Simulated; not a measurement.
A structure of wurtzite ZnS, (10-10) cell, strained to AlAs (ZnS held in this type, which need not be the stable form; held in plane at the lattice of AlAs) off equilibrium:

```xyz
8
Lattice="4.0421 0.0000 0.0000 0.0000 6.6429 0.0000 0.0000 0.0000 6.4371" Properties=species:S:1:pos:R:3 pbc="T T T"
Zn     0.0000     0.0000     0.0000
S      0.0000     2.4977     0.0000
Zn     2.0210     3.3215     1.0729
S      2.0210     5.8192     1.0729
Zn     2.0210     0.0000     3.2185
S      2.0210     2.4977     3.2185
Zn     0.0000     3.3215     4.2914
S      0.0000     5.8192     4.2914
```

These are PBE (plane waves to 420 eV, PAW) values and carry that method's errors. No spin–orbit coupling. Its k-point mesh 8×5×5, Fermi–Dirac width 0.01 eV.

### Question
What forces act on the atoms (eV/Å, in the order given), and what is the pressure?

### Answer
```json
[
 {"atom": "Zn1", "Fx": "0.000", "Fy": "0.168", "Fz": "0.316"},
 {"atom": "S2", "Fx": "0.000", "Fy": "-0.168", "Fz": "0.426"},
 {"atom": "Zn3", "Fx": "0.000", "Fy": "0.168", "Fz": "-0.316"},
 {"atom": "S4", "Fx": "0.000", "Fy": "-0.168", "Fz": "-0.426"},
 {"atom": "Zn5", "Fx": "0.000", "Fy": "0.168", "Fz": "0.316"},
 {"atom": "S6", "Fx": "0.000", "Fy": "-0.168", "Fz": "0.426"},
 {"atom": "Zn7", "Fx": "0.000", "Fy": "0.168", "Fz": "-0.316"},
 {"atom": "S8", "Fx": "0.000", "Fy": "-0.168", "Fz": "-0.426"}
]
```

Pressure: -3.49 GPa.
